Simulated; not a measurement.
Consider BaTiO3 in the cubic perovskite structure (space group Pm-3m, No. 221; a = 3.994 Å).

One thing is altered: every Ti is replaced by Zr, then cell and atoms are relaxed.

Levels (PAW, earlier PAW set): r2SCAN (500 eV, no spin-orbit coupling); HSE06 (420 eV, spin-orbit coupling left out).

The geometry is relaxed with r2SCAN.

| Quantity | Value |
|---|---|
| r2SCAN lowest conduction level above the VBM at special points | Γ 3.74 eV; X 4.10 eV; M 6.17 eV |

**Question.** Predict the lowest conduction level above the VBM at special points from HSE06.

**Answer.** The lowest conduction level above the VBM at special points goes from Γ 3.74 eV; X 4.10 eV; M 6.17 eV to Γ 4.70 eV; X 5.11 eV; M 7.33 eV.

Single points use the geometry relaxed with r2SCAN. HSE06 gaps are upper bounds (no full band path). The levels and masses belong to the bands next to the band gap. No phonon test of stability was made. The final runs are not spin-polarised. Many cubic perovskites are stable only at high temperature; tilts and polar distortions were not tested. This is not the structure that BaTiO3 has at room temperature and ambient pressure.
